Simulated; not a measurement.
An unnamed-code run: non-magnetic Cr2C in its 3-atom primitive cell, reached from a 6-atom cell with an antiferromagnetic start (Cr layers ↑↑↓↓ along c, the two around each C layer parallel; q = (0, 0, 1/2)) that lost its moments on relaxation; DFT with PBEsol, PAW potentials and a 420 eV plane-wave cutoff in the unnamed code, spin-orbit coupling left out.

Input:

Unnamed-code input:
```yaml
crystal:
  lattice:
    - [2.797251876, 0, 0]
    - [-1.398625938, 2.4224911854, 0]
    - [0, 0, 4.2152243163]
  atoms:
    - { symbol: Cr, position: [0.6666666667, 0.3333333333, 0.7469978449] }
    - { symbol: Cr, position: [0.3333333333, 0.6666666667, 0.2530021551] }
    - { symbol: C, position: [0, 0, 0] }
basis: { ecutwfc: 420, ecutrho_ratio: 4, xc_grid: 2, fft_grid_basis: typed }
kpoints: { mp_grid: { grid: [19, 19, 11] } }
hamiltonian:
  xc: pbesol
  dispersion: none
  pseudopotentials: { kind: paw }
scf: { occupations: { method: fermi_dirac, width: 0.05 }, convergence: { dr2_threshold: 0.0000000003 } }
output: { forces: true, stress: true }
checkpoint: { write: state.ck, write_every: 1000 }
```

Output:

```
WARN dft: RAYON_NUM_THREADS=2 ignored (pool sized by the plan → 2); use --threads N
Pseudopotentials: kind: paw
Pseudopotential: Cr, paw, valence charge 14
Pseudopotential: C, paw, valence charge 4
Functional definition: PBEsol
Crystal: 3 atoms, lattice volume = 28.564 Å³
Basis set: ecut = 420 eV, 579 PW (Γ), exchange–correlation on 40×40×60 points (8 copies of the dense FFT grid, shifted against one another)
Bands: 20, of which v1, the nominal top of the filled ones, is band 16 counted from 1 (15 counted from 0)
Symmetry: 12 space group operations
Space group: P-3m1 (ITA 164), of the structure as read, at distance tolerance 3.1e-5 Å
k-points: 390 of 3971
PAW frozen core: Cr, regenerated for the run's functional, and the local potential with it
PAW frozen core: C, regenerated for the run's functional, and the local potential with it
Initial density: superposition of atomic densities (neutral atoms: chi_scale 0, normalization atom), corrected by the library's trained network
Initial wavefunctions: pseudopotential atomic-orbital guess
Eigensolver: davidson
Functional: x = pbesol(κ = 0.804, μ = 0.12345679012345678), c = pbesol(β = 0.046)
SCF iter   1: F=—  HF=-6945.455996 eV  |F-HF|=—  |Δ(HF+E_count)|=         —  Δρ=1.86e-2  dr2=7.19e-2  ethr=1.77e-3  ⟨swp⟩=3.8  Hψ=28557  notcnv=0
all-band conjugate gradients solve this SCF's bands
preconditioner: auto → none
SCF iter   2: F=—  HF=-6945.438612 eV  |F-HF|=—  |Δ(HF+E_count)|=   1.74e-2  Δρ=4.95e-3  dr2=5.05e-3  ethr=2.25e-4  ⟨swp⟩=2.7  Hψ=16208  notcnv=0
SCF iter   3: F=—  HF=-6945.437056 eV  |F-HF|=—  |Δ(HF+E_count)|=   1.56e-3  Δρ=1.08e-3  dr2=2.13e-4  ethr=1.58e-5  ⟨swp⟩=2.0  Hψ=10906  notcnv=0
SCF iter   4: F=—  HF=-6945.437007 eV  |F-HF|=—  |Δ(HF+E_count)|=   4.92e-5  Δρ=4.46e-4  dr2=9.43e-5  ethr=6.66e-7  ⟨swp⟩=2.0  Hψ=10998  notcnv=0
SCF iter   5: F=—  HF=-6945.436976 eV  |F-HF|=—  |Δ(HF+E_count)|=   3.09e-5  Δρ=1.54e-4  dr2=5.90e-6  ethr=2.95e-7  ⟨swp⟩=2.0  Hψ=10946  notcnv=0
SCF iter   6: F=—  HF=-6945.436982 eV  |F-HF|=—  |Δ(HF+E_count)|=   6.08e-6  Δρ=5.65e-5  dr2=4.53e-7  ethr=1.85e-8  ⟨swp⟩=2.0  Hψ=10901  notcnv=0
SCF iter   7: F=—  HF=-6945.436982 eV  |F-HF|=—  |Δ(HF+E_count)|=   8.05e-8  Δρ=3.05e-6  dr2=1.70e-9  ethr=1.42e-9  ⟨swp⟩=2.0  Hψ=10475  notcnv=0
SCF iter   8: F=-6945.436982 eV  HF=-6945.436982 eV  |F-HF|=4.37e-11  |Δ(HF+E_count)|=  3.26e-10  Δρ=7.41e-7  dr2=1.07e-10  ethr=1.00e-12  ⟨swp⟩=4.6  Hψ=25634  notcnv=0
SCF 1 converged in 8 iterations: F = -6945.436982 eV  dr2 = 1.07e-10
SCF converged after 8 iterations
Free energy (F): -6945.436982 eV
Harris-Foulkes:  -6945.436982 eV  (|F-HF|=4.37e-11)
Internal energy: -6945.419755 eV  (E = F + TS)
E sigma→0 (E₀):  -6945.428368 eV
Entropy (-TS):   -0.017227 eV (-5.742 meV/atom)
Fermi energy:    18.384263 eV
--- Per-component energies (eV) ---
  E_band       = -288.514565
  E_kinetic    = 779.474531
  E_local      = -2572.449626  (includes V_loc(G=0)·N_el)
  E_nonlocal   = 186.464908
  E_hartree    = 1109.589445
  E_xc         = -327.947062
  E_vxc        = -418.520772  (∫ρ·V_xc dr)
  E_paw        = -2428.509682  (= ΣΔE_a)
  E_vpaw       = -482.663816  (= ΣTr[D̂ρ^β])
  E_aug_tail   = 0.000660  (compensation charges beyond the density's cutoff)
  E_ewald      = -3692.384029
  E_core_change = 0.341100  (= ΣΔE_core)
  E_smearing   = -0.017227  (= −TS)
  E_closure    = 0.000000  (closes the sum)
  Σ components = -6945.436982   (vs F -6945.436982, Δ=0.00e0)
  [band-id]    e_kinetic+e_local+e_nonlocal+2·e_hartree+e_vxc+e_vpaw+e_augmentation_tail = -288.515226   (vs E_band -288.514565, Δ=-6.61e-4)
--- Forces (eV/Å), atoms counted from 1 ---
  atom   1  Cr     0.00000000    -0.00000000    -0.00199961
  atom   2  Cr     0.00000000     0.00000000     0.00199961
  atom   3  C      0.00000000    -0.00000000     0.00000000
  max |Σ_I F_I| component: 5.92e-31 eV/Å
--- Stress (GPa, compression-positive) ---
        0.005475       0.000000      -0.000000
        0.000000       0.005475      -0.000000
       -0.000000      -0.000000      -0.053739
  P = ⅓ Tr σ = -0.0143 GPa (-0.143 kbar)
  The stress holds the Pulay correction. Without it, at fixed plane waves, as pw.x and ABINIT print it: P = -0.3080 GPa
  The stress includes an estimate of the error left by incomplete SCF convergence (largest component 0.0010 GPa).
--- Band table ---
  band table: none
```

Whether these cells are dynamically stable was not tested. Seeded moments were not kept for the ↑↑↓↓ start, q = (0, 0, 1/2), 6 atoms. All final runs are without spin polarisation. The cell was made from Cr₂C (space group P-3m1, No. 164; non-magnetic; a cell from a computed database, its experimental status unchecked) by doubling it along c to 6 atoms and relaxing it from the ↑↑↓↓ start; with the moments gone, it was reduced to the 3-atom primitive cell for the run above.
